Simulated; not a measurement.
# How the lattice parameter a of CaO (Fm-3m, No. 225; start mp-1079707) moves with the method

No measured value is used here.

| level (code) | value (Å) |
|---|---|
| LDA | 4.707 |
| PBE | 4.831 |
| PBEsol | ___ |
| PBE-D3(BJ) | 4.783 |
| r²SCAN | ___ |
| r²SCAN+rVV10 | 4.780 |

### Question
Some entries are withheld; supply them.

### Answer

- PBEsol, value (Å): 4.767
- r²SCAN, value (Å): 4.795

At every level the relaxed cell is rock salt, the ordinary phase of CaO, and a is its cubic lattice parameter. Cutoffs differ between the levels. The program's density-functional and Hartree–Fock values are scalar-relativistic unless marked +SOC, with PAW data made under PBE.

The start mp-1079707 is a Materials Project structure, much more open than rock salt, into which it collapsed on relaxation.
